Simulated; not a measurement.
Start of a relaxation of Bi2Se3 on Bi2Se3 (facing atoms over hollows or bridges):

```xyz
10
Lattice="4.1256 0.0000 0.0000 -2.0628 3.5728 0.0000 0.0000 0.0000 35.9000" Properties=species:S:1:pos:R:3 pbc="T T T"
Se     0.0000     2.3819     9.0000
Bi     2.0628     1.1909    10.7000
Se     0.0000     0.0000    12.7000
Bi     0.0000     2.3819    14.7000
Se     2.0628     1.1909    16.4000
Se     0.0000     0.0000    19.5000
Bi     2.0628     1.1909    21.2000
Se     0.0000     2.3819    23.2000
Bi     0.0000     0.0000    25.2000
Se     2.0628     1.1909    26.9000
```

The numbers are results of PBE (plane waves to 420 eV, PAW), not measurements. No spin–orbit coupling. Its k-point mesh 9×9×1, Fermi–Dirac width 0.01 eV. A dipole correction is on.

Without a dispersion term the force test is met over a range of spacings. Held fixed: the whole cell; free forces relaxed under 0.012 eV/Å.

Question: What does it relax into, and how much energy is released?

Answer: The energy falls by 0.160 eV, and the end has space group P3m1, which the start had and the run cannot lower; the largest move of an atom within the cell is 0.165 Å (Se5).

```xyz
10
Lattice="4.1256 0.0000 0.0000 -2.0628 3.5728 0.0000 0.0000 0.0000 35.9000" Properties=species:S:1:pos:R:3 pbc="T T T"
Se     0.0000     2.3819     9.0960
Bi     2.0628     1.1909    10.6879
Se     0.0000     0.0000    12.6647
Bi     0.0000     2.3819    14.6402
Se     2.0628     1.1909    16.2348
Se     0.0000     0.0000    19.6650
Bi     2.0628     1.1909    21.2598
Se     0.0000     2.3819    23.2354
Bi     0.0000     0.0000    25.2121
Se     2.0628     1.1909    26.8041
```
